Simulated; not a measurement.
Consider interstitial H in wurtzite BeO, charge state -1. Level of theory: PBE, PAW (plane waves to 420 eV).

Cell of 72 host sites held at the relaxed PBE lattice; the Γ point alone; Fermi-Dirac width 0.01 eV, spin-restricted; finite-size errors left in. No zero-point or tunnelling terms. The charge state is imposed; whether it is stable for some Fermi level was not computed. Sites that were not tried may lie lower.

Barriers: single points on a 2×2×2 k-point mesh shifted by half a step along c at the bands' geometries (they differ from the bands' own by up to 0.15 eV, and are uncertain by about as much).

A. several atoms move together, H the farthest; the atom moves 2.71 Å along (-1.00, 0.00, 0.00) of the unit cell; the moving atom starts with neighbours 3 Be at 1.45; 3 O at 2.02, 3 O at 2.04 Å and ends with 3 Be at 1.45; 3 O at 2.02, 3 O at 2.04 Å; saddle order not checked, on a symmetry element.
B. H moves alone to another site; the atom moves 2.18 Å along (0.00, 0.00, 0.50) of the unit cell; the moving atom starts with neighbours 3 Be at 1.45; 3 O at 2.02, 3 O at 2.04 Å and ends with 3 Be at 1.45; 3 O at 2.02, 3 O at 2.04 Å; saddle order not checked, on a symmetry element.

A band can be held on a symmetry element, so unchecked saddle points there may be too high.

### Question
Order them by forward barrier (lowest first) at the level PBE, PAW.

### Answer
A (1.22 eV), B (1.84 eV)
